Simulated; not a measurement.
Y on the Si site in 4H silicon carbide: one set of geometries, relaxed with PBE, evaluated (PAW, plane waves to 420 eV, 500 eV under r2SCAN) with PBE, r2SCAN.

Details: 96-site cell; 2×2×2 shifted k-points; start: the Si(k) site; charged states image-corrected; finite-size errors of tenths of an eV; flagged in the runs: a doubtful potential alignment, a host whose relaxation on this sampling wasn't shown to rest, a strain field that reaches the edge of the cell.

```csv
quantity,PBE,r2SCAN
host gap (eV),2.23,?
ε(0/−1) above the VBM (eV),0.54,?
"neutral formation energy against silicon, hcp Y (eV)",3.97,?
largest moment on one atom at charge 0 (μB),0.16,?
```

Question: Given the lower rungs, what does r2SCAN give?

Answer: 
- host gap (eV), r2SCAN: 2.59
- ε(0/−1) above the VBM (eV), r2SCAN: 0.62
- neutral formation energy against silicon, hcp Y (eV), r2SCAN: 3.78
- largest moment on one atom at charge 0 (μB), r2SCAN: 0.19

The program is a code for electronic structure.
